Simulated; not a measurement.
## SnSe: pressure series

The reference is SnSe in the GeS type structure (space group Pnma, No. 62; a = 11.5358 Å, b = 4.1209 Å, c = 4.5782 Å; layered, stacked along the Cartesian x axis).

Cell and atoms are relaxed at each pressure.

Calculations: r2SCAN+rVV10, no spin-orbit coupling.

Computed cases, in order: 0 GPa (base); pressure 0.9 GPa; pressure 2.1 GPa; pressure 4.5 GPa; pressure 9 GPa; pressure 15 GPa.

Q: Between which two neighbouring cases does the space group change?

A: Between pressure 9 GPa (Pnma (No. 62)) and pressure 15 GPa (Cmcm (No. 63)). The whole series: 0 GPa (base): Pnma (No. 62); pressure 0.9 GPa: Pnma (No. 62); pressure 2.1 GPa: Pnma (No. 62); pressure 4.5 GPa: Pnma (No. 62); pressure 9 GPa: Pnma (No. 62); pressure 15 GPa: Cmcm (No. 63).

A case with no gap was solved on a k-mesh chosen for an insulator, which is coarse for it. Load acts through the strain it causes; cell and atoms are relaxed under it. Stability against distortions was not tested. No other phases were tried under pressure. All final runs are without spin polarisation. The change to Cmcm is approached gradually: the Sn atoms' offset along c from their Cmcm positions shrinks at each step, from 0.116 of c at 0 GPa to 0.047 at 9 GPa, and is zero at 15 GPa.
